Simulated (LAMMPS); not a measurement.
Atomistic model of a symmetric tilt boundary about [001] in Pt (fcc), boundary plane (210) of one grain on (2-10) of the other.

All values are model results, not measurements: classical force field (static), pair style eam, the elements' _u3.eam files (universal-3 set of Foiles, Baskes and Daw); code LAMMPS.

Starting crystal:

```
Pt
1.0
    3.92000     0.00000     0.00000
    0.00000     3.92000     0.00000
    0.00000     0.00000     3.92000
Pt
4
Direct
  0.00000   0.00000   0.00000
  0.00000   0.50000   0.50000
  0.50000   0.00000   0.50000
  0.50000   0.50000   0.00000
```

Q: Predict the boundary energy (lowest found), the largest excess energy of an atom, the excess volume, the disorientation (full cubic symmetry).

A: boundary energy (lowest found): 0.939 J/m²; largest excess energy of an atom: 0.28 eV; excess volume: 0.14 Å; disorientation (full cubic symmetry): 36.87 °.

Caution: the lowest energy was reached by 2 of 60 starts, so a lower structure may have been missed.
